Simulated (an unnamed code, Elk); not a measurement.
An Elk input for a self-consistent single point of LuTlTe2 (R-3m, 4 atoms in the cell) (DFT, PBEsol, all-electron FP-LAPW, Elk's shipped species files, APW+lo basis with extra local orbitals):

```
tasks
  0

xctype
  22

rgkmax
  7.5

gmaxvr
  16.0

nxlo
  2

lorbcnd
  .true.

lmaxi
  3

stype
  0

swidth
  0.0001

scale
  16.10403216

avec
    0.2568710735    0.1483045834    0.9549989540
   -0.2568710735    0.1483045834    0.9549989540
    0.0000000000   -0.2966091669    0.9549989540

atoms
  3   : nspecies
  'Lu.in'   : spfname
  1   : natoms; atposl, bfcmt below
  0.5000000000  0.5000000000  0.5000000000    0.0 0.0 0.0
  'Tl.in'   : spfname
  1   : natoms; atposl, bfcmt below
  0.0000000000  0.0000000000  0.0000000000    0.0 0.0 0.0
  'Te.in'   : spfname
  2   : natoms; atposl, bfcmt below
  0.7639960000  0.7639960000  0.7639960000    0.0 0.0 0.0
  0.2360040000  0.2360040000  0.2360040000    0.0 0.0 0.0

ngridk
  5 5 5
```

Problem. Translate this input to the unnamed code.

Solution. One input that does it (others would too):

Unnamed-code input:
```yaml
# LuTlTe2
crystal:
  lattice:
    - [2.189026, 1.263835, 8.138393]
    - [-2.189026, 1.263835, 8.138393]
    - [0.000000, -2.527670, 8.138393]
  atoms:
    - { symbol: Lu, position: [0.500000, 0.500000, 0.500000] }
    - { symbol: Tl, position: [0.000000, 0.000000, 0.000000] }
    - { symbol: Te, position: [0.763996, 0.763996, 0.763996] }
    - { symbol: Te, position: [0.236004, 0.236004, 0.236004] }
kpoints:
  mp_grid: { grid: [5, 5, 5] }
hamiltonian:
  xc: pbesol
  pseudopotentials: { paw: { folder: ./paw }, kind: paw }
scf:
  occupations: { method: fixed }
output:
  forces: true
  eigenvalues: true
  stress: true
```

Basis settings and potentials, where a program has them, do not carry over. This input uses DFT, PBEsol, plane waves, PAW files made with PBE.

The starting cell comes from a database of computed structures (which also holds hypothetical and non-ambient phases and stackings), without a prior relaxation at this level. Its lattice was rescaled by a random factor within 2.5 % of one.
